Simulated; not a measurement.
MoP (Pm-3m), PBEsol, DFPT electron-phonon coupling, linearised Boltzmann equation: phonon-limited resistivity 9.66 μΩ·cm at 300 K, current-weighted mean free path 7.3 nm, Drude plasma energy 7.43 eV.

Q: Estimate the resistivity of a 80 nm square wire with diffuse walls from ρ ≈ ρ₀(1 + 3ℓ/4d).

A: 1 + 0.75 × 7.3/80 = 1.07, so ρ ≈ 10.3 μΩ·cm and a line 1 μm long has 16.1 Ω. The formula is the free-electron limit for d well above ℓ; grain boundaries add to it.

Q: What is the classical skin depth at 100 GHz (nonmagnetic, μ₀ = 1.257×10⁻⁶ H/m)?

A: δ = √(ρ/(π f μ₀)) = 495 nm.

Q: What Drude relaxation time do resistivity and plasma energy imply?

A: ω_p = 1.13e16 s⁻¹, so τ = 1/(ε₀ ω_p² ρ) = 9.18 fs, a damping ħ/τ of 71.7 meV.

A metal at this level (no band gap). Only scattering by harmonic phonons is included (no impurities, grain boundaries, electron-electron scattering or thermal expansion). Spin-orbit coupling is left out. The squared frequency of the phonon mode least converged on the k mesh is uncertain by about 15 %. Halving the electron mesh (28x28x28) moves the resistivity by up to 8 % at 300 K, the mean free path by up to 6 %. Smearing 0.20 eV; phonons on a 5x5x5 q mesh, which this run doesn't test.

Computed structure with no diffraction record at hand here (it may be known, metastable or hypothetical): MoP (Pm-3m).
